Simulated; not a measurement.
Consider GaN in the rock salt structure (space group Fm-3m, No. 225; a = 4.219 Å; a model cell).

Structures relaxed with PBEsol, without spin-orbit coupling.

Base:

Simulated powder pattern, Cu Kα1, λ = 1.54056 Å (kinematic, ideal powder, no thermal factors, no anomalous dispersion; the 8 strongest lines at most, above 2 %, up to 2θ = 90°):

| 2θ (°) | I/Imax (%) | hkl |
|---|---|---|
| 36.87 | 100 | (111) |
| 42.83 | 100 | (200) |
| 62.17 | 61 | (220) |
| 74.52 | 40 | (311) |
| 78.45 | 19 | (222) |

After one change:

Simulated powder pattern, Cu Kα1, λ = 1.54056 Å (kinematic, ideal powder, no thermal factors, no anomalous dispersion; the 8 strongest lines at most, above 2 %, up to 2θ = 90°):

| 2θ (°) | I/Imax (%) |
|---|---|
| 36.95 | 100 |
| 42.92 | 100 |
| 62.32 | 61 |
| 74.71 | 40 |
| 78.65 | 19 |

Task: Which change produced these results?
A) pressure 1.5 GPa
B) pressure −2 GPa
C) pressure −1 GPa
D) pressure 3 GPa

Result: A, pressure 1.5 GPa. Its volume per atom is 9.33 Å³ against 9.39 Å³, and its space group is Fm-3m (No. 225).

Load acts through the strain it causes; cell and atoms are relaxed under it. Stability against distortions was not tested. The base started in Pnma and relaxed to Fm-3m at this level. This is not the structure that GaN has at room temperature and ambient pressure.
